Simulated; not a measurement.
A structure of HfO2-1T on HfO2-1T (facing atoms over hollows or bridges) off equilibrium:

```yaml
crystal:
  lattice:
    - [3.24211, 0.00000, 0.00000]
    - [-1.62105, 2.80775, 0.00000]
    - [0.00000, 0.00000, 25.91000]
  atoms:
    - { symbol: O, position: [0.66667, 0.33333, 0.34736] }
    - { symbol: Hf, position: [0.00000, 0.00000, 0.39377] }
    - { symbol: O, position: [0.33333, 0.66667, 0.44018] }
    - { symbol: O, position: [0.66667, 0.33333, 0.55982] }
    - { symbol: Hf, position: [0.00000, 0.00000, 0.60623] }
    - { symbol: O, position: [0.33333, 0.66667, 0.65264] }
```

All values below come from PBE+D3(BJ) (plane waves to 420 eV, PAW). No spin–orbit coupling. Its k-point mesh 12×12×1, Fermi–Dirac width 0.01 eV. A dipole correction is on.

Problem. What forces act on the atoms (eV/Å, in the order given)?

Solution. 
| atom | Fx | Fy | Fz |
|---|---|---|---|
| O1 | 0.000 | 0.000 | 3.408 |
| Hf2 | 0.000 | 0.000 | 0.049 |
| O3 | 0.000 | 0.000 | -3.388 |
| O4 | 0.000 | 0.000 | 3.388 |
| Hf5 | 0.000 | 0.000 | -0.049 |
| O6 | 0.000 | 0.000 | -3.408 |
